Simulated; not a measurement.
Consider WS2 in the 2H-MoS2 type structure (space group P6_3/mmc, No. 194; a = 3.154 Å, c = 12.141 Å; layered, stacked along the Cartesian z axis).

(Cell as relaxed with PBE-D3(BJ).)

Levels (PAW, earlier PAW set): PBE-D3(BJ) (420 eV, no spin-orbit coupling); r2SCAN+rVV10 (500 eV, no SOC).

Each level relaxes its own structure.

| quantity | PBE-D3(BJ) | r2SCAN+rVV10 |
|---|---|---|
| volume per atom | 17.44 Å³ | ___ |
| lattice parameter a | 3.154 Å | ___ |
| lattice parameter c | 12.141 Å | ___ |
| band gap | 0.88 eV | ___ |
| gap character | indirect, Γ → K–Γ (47 % along) | ___ |
| electron mass (principal values) | 0.45, 0.51, 0.53 mₑ | ___ |
| hole mass (principal values) | 0.56, 0.56, 0.89 mₑ | ___ |

Predict the r2SCAN+rVV10 column.


- volume per atom, r2SCAN+rVV10: 18.12 Å³
- lattice parameter a, r2SCAN+rVV10: 3.170 Å
- lattice parameter c, r2SCAN+rVV10: 12.493 Å
- band gap, r2SCAN+rVV10: 1.13 eV
- gap character, r2SCAN+rVV10: indirect, Γ → K–Γ (47 % along)
- electron mass (principal values), r2SCAN+rVV10: 0.50, 0.52, 0.57 mₑ
- hole mass (principal values), r2SCAN+rVV10: 0.62, 0.62, 0.74 mₑ

PBE-D3(BJ)'s volume per atom lies 0.688 Å³ below r2SCAN+rVV10's (3.8 %); PBE-D3(BJ)'s lattice parameter a lies 0.016 Å below r2SCAN+rVV10's (0.5 %); PBE-D3(BJ)'s lattice parameter c lies 0.352 Å below r2SCAN+rVV10's (2.8 %); PBE-D3(BJ)'s band gap lies 0.25 eV below r2SCAN+rVV10's; the two agree on the gap character. Neither level is exact; r2SCAN+rVV10 is the comparison here, not a measurement.

With W present, leaving out spin-orbit coupling can change the band edges. Masses are band curvatures over ±0.01 Å⁻¹ around the edge. Whether these cells are dynamically stable was not tested.
